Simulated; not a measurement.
The complex Ru vacancy + O interstitial in hcp Ru (the Ru site; off centre in the vacancy) and its isolated parts, neutral cells.

The numbers are results of PBE, PAW (plane waves to 420 eV), not measurements. Details: 48-site cell; 4×4×4 shifted k-points; energies good to tenths of an eV; the relaxation kept the symmetry of the starting site; flagged in the runs: for some of the defects a host that isn't quite at rest in this cell.

```tsv
defect	charge	E_f, elements as references (eV)
Ru vacancy	0	2.78
O interstitial [started at void with 4Ru nearest]	0	1.45
Ru vacancy + O interstitial	0	1.99
```

Binding energy, the parts less the complex: 2.78 + 1.45 − (1.99) = 2.24 eV, bound.
